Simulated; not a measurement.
Start of a relaxation of a one-dimensional MgSe body, 8 atoms a period:

```xyz
8
Lattice="14.0000 0.0000 0.0000 0.0000 14.0000 0.0000 0.0000 0.0000 5.1840" Properties=species:S:1:pos:R:3 pbc="T T T"
Mg     5.7040     5.7040     0.0000
Se     5.7040     5.7040     2.5920
Se     5.7040     8.2960     0.0000
Mg     5.7040     8.2960     2.5920
Se     8.2960     5.7040     0.0000
Mg     8.2960     5.7040     2.5920
Mg     8.2960     8.2960     0.0000
Se     8.2960     8.2960     2.5920
```

All values below come from PBE (plane waves to 420 eV, PAW). Mesh 1×1×58. No spin polarisation. One-dimensional cell, images about 11 Å apart. A hypothetical model. Values not marked SOC lack spin–orbit coupling. On relaxing, every Mg–Se bond is kept, and so is the symmetry of the start. Fermi–Dirac width 0.02 eV. Atoms and the period are free.

Task: What does it relax into, and how much energy is released?

Result: The free energy falls by 1.331 eV a period.

```xyz
8
Lattice="14.0000 0.0000 0.0000 0.0000 14.0000 0.0000 0.0000 0.0000 5.0213" Properties=species:S:1:pos:R:3 pbc="T T T"
Mg     5.8851     5.8851     0.0000
Se     5.4739     5.4739     2.5106
Se     5.4739     8.5261     0.0000
Mg     5.8851     8.1149     2.5106
Se     8.5261     5.4739     0.0000
Mg     8.1149     5.8851     2.5106
Mg     8.1149     8.1149     0.0000
Se     8.5261     8.5261     2.5106
```
